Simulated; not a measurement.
**Effect of uniaxial strain ε_xx = −2.50 % on ZrSe2**

The parent structure is ZrSe2 in the CdI2 type structure (space group P-3m1, No. 164; a = 3.735 Å, c = 6.032 Å; layered, stacked along the Cartesian z axis). Axes: x lies along a and z along c of the hexagonal cell.

Now apply this change: uniaxial strain ε_xx = −2.50 %, all other strain components held at zero, atoms relaxed at fixed cell.

The values are results of PBE-D3(BJ) (PAW, scalar-relativistic without spin-orbit coupling), not measurements. Γ-centred 14×14×8 mesh, Fermi–Dirac width 0.05 eV.

| quantity | base | changed | shift |
|---|---|---|---|
| volume per atom | 24.29 Å³ | 23.68 Å³ | -0.61 Å³ |
| space group | P-3m1 (No. 164) | C2/m (No. 12) | – |
| shortest interatomic distance | 2.684 Å | 2.670 Å | -0.0145 Å |
| energy relative to the base (free energy F) | 0 meV/atom | +5.4 meV/atom | +5.4 meV/atom |
| pressure (mean of the normal stresses, compression positive) | 0.0 GPa | 1.2 GPa | +1.2 GPa |
| band gap | zero | zero | – |
| largest internal atomic displacement | – | 0.024 Å | – |
| stress (xx, yy, zz, yz, xz, xy; compression positive) (rough) | – | (2.9, 0.5, 0.2, -0.2, 0.0, 0.0) GPa | – |

Without a gap, meshes like the base's 14×14×8 leave anisotropic stresses uncertain by several tenths of a GPa, and small strain energies with them. Whether these cells are dynamically stable was not tested. The final runs are not spin-polarised. Gaps under 0.05 eV, about the width of the smearing, are given as zero. A zero or small gap of ZrSe2 can be the functional's error rather than a property of the material.
